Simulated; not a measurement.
Consider the following.

```
CELL_PARAMETERS angstrom
     -0.01853     2.66541     2.66541
      2.66541    -0.01853     2.66541
      2.66541     2.66541    -0.01853
ATOMIC_POSITIONS crystal
  Zn 0.99934 0.99934 0.99934
  S  0.25066 0.25066 0.25066
```

The numbers are results of PBEsol with spin-orbit coupling, rigid bands (plane waves, PAW), not measurements. Condition of this run: uniaxial stress along [111] of 1 GPa (compression positive) (the target of the relaxation). Cell: cell and atoms relaxed with PBEsol, then loaded as said.

Q: Predict the electron conductivity mass (n e² τ/σ) at 300 K and 1e17 carriers per cm³, with σ taken along a cubic axis (x, y or z).

A: 0.180 mₑ.

Q: Predict the hole conductivity mass (n e² τ/σ) at 300 K and 1e17 carriers per cm³, with σ taken along a cubic axis (x, y or z).

A: 0.73 mₑ, the same for x, y and z. The holes are not isotropic, though: under this stress they conduct better along [111] (lighter mass) than across it (heavier mass).

Q: And the band gap?

A: 2.05 eV at this level; semilocal functionals usually fall short of the measured gap.

Rigid bands, one relaxation time for all states, no polarons.
